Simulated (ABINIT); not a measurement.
## A self-consistent single point of PbI₂ (P-3m1, 3 atoms in the cell) with ABINIT

Computed with LDA (PW92), PAW (JTH v2.0 LDA PAW) (plane waves; ABINIT).

This input was run:

```
# PbI2, JTH v2.0 LDA PAW
pp_dirpath "./"
pseudos "Pb.LDA_PW-JTH.xml, I.LDA_PW-JTH.xml"
acell 3*1.0 Angstrom
rprim
         4.6602007386   -0.0000001893    0.0000000000
        -2.3301002053    4.0358523210    0.0000000000
         0.0000000000    0.0000000000    7.3317770000
natom 3
ntypat 2
znucl 82 53
typat 1 2 2
xred
         0.0000000000    0.0000000000    0.0000000000
         0.6666666667    0.3333333333    0.7409500000
         0.3333333333    0.6666666667    0.2590500000
ecut 20
pawecutdg 40
pawxcdev 0
occopt 3
tsmear 0.02 eV
nband 19
kptopt 1
ngkpt 6 6 3
nshiftk 1
shiftk 0 0 0
nstep 80
tolvrs 1.0e-10
prtwf 0
prtden 0
prtvol 1
enunit 1
```

Log, with long lists cut:

```
 Symmetries : space group P-3 m 1 (#164); Bravais hP (primitive hexag.)

 -outvars: echo values of preprocessed input variables --------
            acell      1.8897261329E+00  1.8897261329E+00  1.8897261329E+00 Bohr
             ecut      2.00000000E+01 Hartree
           enunit           1
              ixc       -1012
         kptrlatt        6    0    0      0    6    0      0    0    3
          kptrlen      4.15651518E+01
            natom           3
            nband          19
            ngfft          36      36      60
          ngfftdg          54      54      80
             nkpt          17
            nstep          80
             nsym          12
           ntypat           2
           occopt           3
        pawecutdg      4.00000000E+01 Hartree
         pawxcdev           0
            rprim      4.6602007386E+00 -1.8930000000E-07  0.0000000000E+00
                      -2.3301002053E+00  4.0358523210E+00  0.0000000000E+00
                       0.0000000000E+00  0.0000000000E+00  7.3317770000E+00
          spgroup         164
           tolvrs      1.00000000E-10
           tsmear      7.34986508E-04 Hartree
            typat      1  2  2
           useylm           1
             xred      0.0000000000E+00  0.0000000000E+00  0.0000000000E+00
                       6.6666666667E-01  3.3333333333E-01  7.4095000000E-01
                       3.3333333333E-01  6.6666666667E-01  2.5905000000E-01
            znucl       82.00000   53.00000

== DATASET  1 ==================================================================

 Real(R)+Recip(G) space primitive vectors, cartesian coordinates (Bohr,Bohr^-1):
 R(1)=  8.8065031 -0.0000004  0.0000000  G(1)=  0.1135525  0.0655595  0.0000000
 R(2)= -4.4032513  7.6266556  0.0000000  G(2)=  0.0000000  0.1311191  0.0000000
 R(3)=  0.0000000  0.0000000 13.8550506  G(3)=  0.0000000  0.0000000  0.0721758
 Unit cell volume ucvol=  9.3056290E+02 bohr^3
 Angles (23,13,12)=  9.00000000E+01  9.00000000E+01  1.20000000E+02 degrees

 Coarse grid specifications (used for wave-functions):

 getcut: wavevector=  0.0000  0.0000  0.0000  ngfft=  36  36  60
         ecut(hartree)=     20.000   => boxcut(ratio)=   2.03057

 Fine grid specifications (used for densities):

 getcut: wavevector=  0.0000  0.0000  0.0000  ngfft=  54  54  80
         ecut(hartree)=     40.000   => boxcut(ratio)=   2.02809

   5.20813654E+03                                ecore*ucvol(ha*bohr**3)

_setup2: Arith. and geom. avg. npw (full set) are    3975.546    3975.530

--- !BeginCycle
solver: {iscf: 17, nstep: 80, nline: 4, wfoptalg: 10, }
tolerances: {tolvrs: 1.00E-10, }
...

     iter   Etot(hartree)      deltaE(h)  residm     nres2
 ETOT  1  -84.057056236812    -8.406E+01 1.672E+00 3.765E+00
 ETOT  2  -85.038853689219    -9.818E-01 6.589E-02 2.664E+00
 ETOT  3  -85.023559696548     1.529E-02 3.315E-02 6.156E-01
 ETOT  4  -85.021020953418     2.539E-03 1.329E-02 1.575E-01
 ETOT  5  -85.020553705920     4.672E-04 4.136E-03 2.974E-02
 ETOT  6  -85.020398723543     1.550E-04 2.385E-03 5.450E-04
   [... 4 lines left out ...]
 ETOT 11  -85.020415367347     2.934E-09 1.306E-05 1.047E-07
 ETOT 12  -85.020415367240     1.079E-10 2.997E-05 2.205E-08
 ETOT 13  -85.020415367361    -1.217E-10 4.840E-06 3.969E-09
 ETOT 14  -85.020415367394    -3.298E-11 8.612E-06 9.838E-10
 ETOT 15  -85.020415367389     4.974E-12 9.808E-07 7.887E-11

 At SCF step   15       nres2   =  7.89E-11 < tolvrs=  1.00E-10 =>converged.

 Cartesian components of stress tensor (hartree/bohr^3)
  sigma(1 1)=  9.16888809E-05  sigma(3 2)=  0.00000000E+00
  sigma(2 2)=  9.16888809E-05  sigma(3 1)=  0.00000000E+00
  sigma(3 3)=  9.24734989E-05  sigma(2 1)= -9.28836939E-14

 ----iterations are completed or convergence reached----

 reduced coordinates (array xred) for    3 atoms
       0.000000000000      0.000000000000      0.000000000000
       0.666666666667      0.333333333333      0.740950000000
       0.333333333333      0.666666666667      0.259050000000
 cartesian forces (eV/Angstrom) at end:
    1     -0.00000000000000    -0.00000000000000     0.00000000000000
    2      0.00000000000000     0.00000000000000     0.38872250859232
    3     -0.00000000000000     0.00000000000000    -0.38872250859232
 frms,max,avg= 1.8324555E-01 3.8872251E-01   0.000E+00  0.000E+00  0.000E+00 e/A
 length scales=  1.889726132886  1.889726132886  1.889726132886 bohr
              =  1.000000000000  1.000000000000  1.000000000000 angstroms
 Fermi (or HOMO) energy (eV) =  -2.54464   Average Vxc (eV)=  -7.95178
 Eigenvalues (   eV  ) for nkpt=  17  k points:
 kpt#   1, nband= 19, wtk=  0.00926, kpt=  0.0000  0.0000  0.0000 (reduced coord)
 -19.05118  -19.05118  -19.04202  -19.03618  -19.03618  -14.93558  -14.37191   -9.98106
  -4.07748   -3.87585   -3.87585   -3.74800   -3.74800   -3.68716   -0.70837    0.17805
   0.17805    2.86012    4.38395
 prteigrs : prtvol=0 or 1, do not print more k-points.

--- !EnergyTerms
comment             : Components of total free energy in Hartree
kinetic             :  1.18483690790534E+01
hartree             :  3.21166765135557E+01
xc                  : -1.09721150374598E+01
Ewald energy        : -5.35067642493896E+01
psp_core            :  5.59675926687982E+00
local_psp           : -8.99552999843659E+01
spherical_terms     :  1.98519585097473E+01
internal            : -8.50204159019792E+01
'-kT*entropy'       :  8.78075046472932E-16
total_energy        : -8.50204159019792E+01
total_energy_eV     : -2.31352317304560E+03
...

-Cartesian components of stress tensor (GPa)         [Pressure= -2.7053E+00 GPa]
- sigma(1 1)=  2.69757956E+00  sigma(3 2)=  0.00000000E+00
- sigma(2 2)=  2.69757956E+00  sigma(3 1)=  0.00000000E+00
- sigma(3 3)=  2.72066381E+00  sigma(2 1)= -2.73273216E-09

 Calculation completed.
```

The run converged in 15 iterations.

The starting cell comes from a database of computed structures (which also holds hypothetical and non-ambient phases and stackings), without a prior relaxation at this level. Its lattice was rescaled by a random factor within 2.5 % of one.
